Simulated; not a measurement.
**Cr_Cu in fcc Cu**

Calculation: PBE, PAW (plane waves to 420 eV). Details: 32-site cell; 6×6×6 shifted k-points; start: the Cu site; no Hubbard U; not converged in cell size; the relaxation kept the symmetry of the starting site.

Neighbours after relaxation, in Å: of the Cr atom: Cu 2.59, Cu 2.59, Cu 2.59, Cu 2.59, Cu 2.59, Cu 2.59, Cu 2.59, Cu 2.59 (eight of the twelve equal neighbours in the fcc shell).

Formation energies E_f are those of the neutral cell. Chemical conditions: host crystal and elements as references (Δμ(Cu) = 0.00 eV, Δμ(Cr) = 0.00 eV; Cr taken from its element, since no compound that bounds it was computed at this level; only phases computed here count, gases as isolated molecules at 0 K). Reference phases: Cr: bcc Cr, antiferromagnetic, Cu: fcc Cu.

```csv
charge,moment (μB),largest move off a lattice site (Å),"E_f, host crystal and elements as references (eV)"
0,3.70,0.02,0.93
```

The moment is that of the whole cell, from a start with 4 μB on Cr, the only one run. Copper is a metal, so the defect has no charge transition levels, and its moment needn't be a whole number.

All states together cost roughly 26 core-minutes.
